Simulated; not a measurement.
GaN under load (space group P6_3mc), r2SCAN with spin-orbit coupling, rigid bands. Condition of this run: hydrostatic pressure of 4 GPa (compression positive) (the target of the relaxation). Band gap 2.49 eV, N_c = 2.23e18 cm⁻³ and N_v = 8.69e19 cm⁻³ at 300 K, conductivity masses along x (a = (3.16, 0.00, 0.00) Å; b = (-1.58, 2.74, 0.00) Å; c = (0.00, 0.00, 5.15) Å) of 0.209 mₑ (electrons) and 1.40 mₑ (holes). Take k_BT = 0.02585 eV.

**Question.** Find the intrinsic carrier density and the intrinsic Fermi level.

**Answer.** n_i = √(N_c N_v) exp(−E_g/2k_BT) = 1.39e19 × exp(−48.16) = 1.7e-2 cm⁻³. The level lies (k_BT/2) ln(N_v/N_c) = 47 meV from mid-gap (positive towards the conduction band). Each 0.1 eV added to the gap lowers n_i by a factor of 6.9.

**Question.** A film of it is 5 nm thick, with its normal along the direction named. Estimate the confinement energies in an infinite well.

**Answer.** ħ²π²/(2m t²) = 0.376 eV·nm²/(m/mₑ × t²) gives 72.0 meV for electrons and 10.7 meV for holes, so the gap would widen to about 2.57 eV. Finite barriers and nonparabolic bands lower this, and with several valleys or bands the heaviest mass along the normal sets the lowest level, not this average.

**Question.** What thermal injection velocity √(2k_BT/πm) limits a ballistic channel along the direction named?

**Answer.** 1.18e7 cm/s for electrons and 4.55e6 cm/s for holes, a ratio of √(m_h/m_e) = 2.59, for dilute carriers.

Rigid bands with the computed gap; masses take one relaxation time for all states. Geometry: cell and atoms relaxed with PBEsol.
